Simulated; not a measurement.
Given:

```
SnF4
1.0
   -2.09544     2.00707     4.14222
    1.98751    -2.04509     4.10712
    2.11945     2.06910    -4.16131
Sn F
1 4
Direct
  0.00000   0.00000   0.00000
  0.76896   0.76584   0.99284
  0.23104   0.23416   0.00716
  0.50000   0.00000   0.50000
  0.00000   0.50000   0.50000
```

No spin polarisation.

Method: PBEsol (PAW; 420 eV plane waves; without spin-orbit coupling). Settings: 11×11×11 k-points, 0.05 eV Fermi–Dirac smearing.

What electron mass does the calculation give?

0.73 mₑ along z, 0.58 mₑ across (at Γ).

What pressure (mean of the normal stresses, compression positive) does the calculation give?

0.59 GPa.

The levels and masses belong to the bands next to the band gap. The cells carry an imposed strain or load. Masses are band curvatures over ±0.01 Å⁻¹ around the edge. Whether these cells are dynamically stable was not tested. The cell was made from SnF₄ (space group I4/mmm, No. 139; layered, stacked along the Cartesian z axis) by this change: strain tensor (xx, yy, zz, yz, xz, xy) = (+0.04, −0.71, +0.89, −0.47, −1.32, +0.59) %. No dispersion term is included in the PBEsol runs.
